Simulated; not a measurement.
**Step by step: formation energy of ZrRu (CsCl type, Pm-3m) from the elements**

We look at the formation energy of ZrRu (CsCl type, Pm-3m) from the elements. Reaction: Zr (hcp) + Ru (hcp) → ZrRu (CsCl type). The sign is products less reactants. The value is per atom of the solid.

ZrRu (CsCl type, Pm-3m), 2 atoms in the cell; spin state with PBE: run without spin. Conventional cell: a = 3.270 Å, b = 3.270 Å, c = 3.270 Å, α = 90.00°, β = 90.00°, γ = 90.00°.

The program with PAW potentials; structures come from PBE relaxations, nuclei static, no net charge. The program runs with its default PAW set. A dispersion term (D3(BJ), or D4 for r2SCAN) was computed beside these levels and is taken off wherever the name lacks it.

Total energies of the cells in eV, at zero smearing width. They compare only within one column; the weights balance every element.

```
cell              atoms  weight           PBE
----------------  -----  ------  ------------
ZrRu (CsCl type)      2      +2  -10063.82745
Zr (hcp)              2      −1   -8367.67060
Ru (hcp)              2      −1  -11757.37694
```

PBE: 2 × (-10063.82745) − (-8367.67060) − (-11757.37694) = -2.607 eV; dividing by 4 atoms gives -0.65 eV/atom.

What follows from the PBE value: A formula unit of ZrRu has 2 atoms, so it forms with -0.6518 × 2 = -1.304 eV, or -125.8 kJ/mol at 96.485 kJ/mol per eV.
